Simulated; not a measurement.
**The (115) surface of silicon, 2 pairs of surface atoms bonded, Cl on every dangling bond (bottom of the slab: built like the top, H on every dangling bond, free)**

All values below come from HSE06, at the PBE geometry (plane waves to 420 eV, PAW).

Slab: 60 atoms, 15.8 Å thick at the start with caps and adatoms; k 2x2x1, smearing 0.025 eV, dipole-corrected; single point; no symmetry held, on the structure that PBE left; no spin, no spin-orbit, no U. It is one candidate, not shown to be the stable structure of the face.

* **gap of the slab on its k-mesh**: 1.78 eV
* **highest filled level below the top vacuum level**: 6.54 eV
* **cost**: around 60 core-minutes (rough)
